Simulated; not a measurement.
Consider this model of liquid or glassy (it is in mid-quench) In$_{9}$Ga$_{9}$Zn$_{9}$O$_{41}$Ta$_{2}$. The frame is taken from the quench, at a set temperature of 1667 K (mean kinetic temperature of the ramp that ends there 1843 K), run with the CHGNet potential and a short-range wall. O atoms were pushed apart under 1.9 Å during the dynamics, to hinder bonds among them. The volume is set by the preparation, not predicted. It is a model cell: composition and starting density were chosen by hand, and all elements were melted together. The stretch lasted under a few ps.

```yaml
crystal:
  lattice:
    - [9.60890, 0.00000, 0.00000]
    - [0.00000, 9.60890, 0.00000]
    - [0.00000, 0.00000, 9.60890]
  atoms:
    - { symbol: In, position: [0.83980, 0.22560, 0.85665] }
    - { symbol: In, position: [0.00990, 0.69603, 0.14442] }
    - { symbol: In, position: [0.89633, 0.67183, 0.63465] }
    - { symbol: In, position: [0.46478, 0.49496, 0.68634] }
    - { symbol: In, position: [0.95913, 0.03182, 0.17684] }
    - { symbol: In, position: [0.28765, 0.09091, 0.07321] }
    - { symbol: In, position: [0.57885, 0.20330, 0.46360] }
    - { symbol: In, position: [0.49388, 0.90819, 0.38193] }
    - { symbol: In, position: [0.60418, 0.86310, 0.73490] }
    - { symbol: Ga, position: [0.53911, 0.29037, 0.86496] }
    - { symbol: Ga, position: [0.79112, 0.87976, 0.35228] }
    - { symbol: Ga, position: [0.29835, 0.61624, 0.33236] }
    - { symbol: Ga, position: [0.86598, 0.05194, 0.61441] }
    - { symbol: Ga, position: [0.90247, 0.37222, 0.15123] }
    - { symbol: Ga, position: [0.14919, 0.86751, 0.40579] }
    - { symbol: Ga, position: [0.30859, 0.06003, 0.61538] }
    - { symbol: Ga, position: [0.16371, 0.33798, 0.75836] }
    - { symbol: Ga, position: [0.38764, 0.77363, 0.04400] }
    - { symbol: Zn, position: [0.63445, 0.55860, 0.93876] }
    - { symbol: Zn, position: [0.20865, 0.45399, 0.98478] }
    - { symbol: Zn, position: [0.77312, 0.42340, 0.63302] }
    - { symbol: Zn, position: [0.25323, 0.69482, 0.64737] }
    - { symbol: Zn, position: [0.46087, 0.36982, 0.12401] }
    - { symbol: Zn, position: [0.77238, 0.80597, 0.99263] }
    - { symbol: Zn, position: [0.04825, 0.49405, 0.39052] }
    - { symbol: Zn, position: [0.61650, 0.04889, 0.06624] }
    - { symbol: Zn, position: [0.06858, 0.91482, 0.86386] }
    - { symbol: O, position: [0.62923, 0.45497, 0.49885] }
    - { symbol: O, position: [0.56413, 0.77651, 0.93726] }
    - { symbol: O, position: [0.66493, 0.03198, 0.35444] }
    - { symbol: O, position: [0.49501, 0.96609, 0.57894] }
    - { symbol: O, position: [0.85123, 0.54385, 0.44742] }
    - { symbol: O, position: [0.27853, 0.27465, 0.20753] }
    - { symbol: O, position: [0.23117, 0.50475, 0.76998] }
    - { symbol: O, position: [0.73286, 0.19449, 0.63073] }
    - { symbol: O, position: [0.16599, 0.01610, 0.30864] }
    - { symbol: O, position: [0.49993, 0.18356, 0.02373] }
    - { symbol: O, position: [0.19773, 0.90660, 0.01564] }
    - { symbol: O, position: [0.43865, 0.70610, 0.73812] }
    - { symbol: O, position: [0.48663, 0.51252, 0.27102] }
    - { symbol: O, position: [0.48637, 0.27735, 0.67081] }
    - { symbol: O, position: [0.58827, 0.03715, 0.86287] }
    - { symbol: O, position: [0.71432, 0.35538, 0.91883] }
    - { symbol: O, position: [0.80251, 0.87032, 0.54790] }
    - { symbol: O, position: [0.92506, 0.18380, 0.05472] }
    - { symbol: O, position: [0.95387, 0.75548, 0.89005] }
    - { symbol: O, position: [0.80397, 0.62269, 0.15253] }
    - { symbol: O, position: [0.23727, 0.42768, 0.42709] }
    - { symbol: O, position: [0.70207, 0.64284, 0.71120] }
    - { symbol: O, position: [0.33853, 0.78697, 0.45207] }
    - { symbol: O, position: [0.21447, 0.24229, 0.92225] }
    - { symbol: O, position: [0.75426, 0.93453, 0.14595] }
    - { symbol: O, position: [0.22237, 0.25788, 0.59233] }
    - { symbol: O, position: [0.42727, 0.92700, 0.16722] }
    - { symbol: O, position: [0.27488, 0.65231, 0.09432] }
    - { symbol: O, position: [0.96115, 0.86443, 0.29597] }
    - { symbol: O, position: [0.45149, 0.44582, 0.92694] }
    - { symbol: O, position: [0.36836, 0.11674, 0.42840] }
    - { symbol: O, position: [0.70832, 0.39331, 0.19351] }
    - { symbol: O, position: [0.01779, 0.08714, 0.47369] }
    - { symbol: O, position: [0.13026, 0.69512, 0.31473] }
    - { symbol: O, position: [0.64032, 0.73538, 0.35285] }
    - { symbol: O, position: [0.21734, 0.90377, 0.69266] }
    - { symbol: O, position: [0.07823, 0.70724, 0.53165] }
    - { symbol: O, position: [0.94993, 0.39631, 0.72938] }
    - { symbol: O, position: [0.90213, 0.02960, 0.80955] }
    - { symbol: O, position: [0.99639, 0.29386, 0.29977] }
    - { symbol: O, position: [0.00418, 0.48564, 0.04216] }
    - { symbol: Ta, position: [0.18564, 0.21874, 0.39087] }
    - { symbol: Ta, position: [0.67941, 0.53882, 0.31613] }
```

Calculation: PBE, scalar-relativistic without spin-orbit coupling (plane waves to 420 eV, PAW). Sampling: the zone centre alone; Fermi-Dirac width 0.1 eV; no spin polarisation.

### Question
What static pressure (without the ions' kinetic part) does the frame have on this sampling and cutoff?

### Answer
5.12 GPa

### Question
Which atoms bear the largest forces, and how large is the r.m.s. force component?

### Answer
O36 (5.48 eV/Å along [0.28, 0.64, -0.72]), O43 (5.30 eV/Å along [-0.64, 0.75, 0.15]), O55 (5.11 eV/Å along [-0.42, -0.86, 0.28]), In1 (5.05 eV/Å along [0.77, -0.51, -0.39]), Ga18 (5.04 eV/Å along [0.51, 0.82, -0.27]), Ga11 (4.55 eV/Å along [-0.94, -0.23, 0.25]), Ga10 (4.40 eV/Å along [0.02, -0.97, -0.25]), O37 (4.38 eV/Å along [-0.60, 0.70, 0.38]). The r.m.s. component is 1.51 eV/Å.
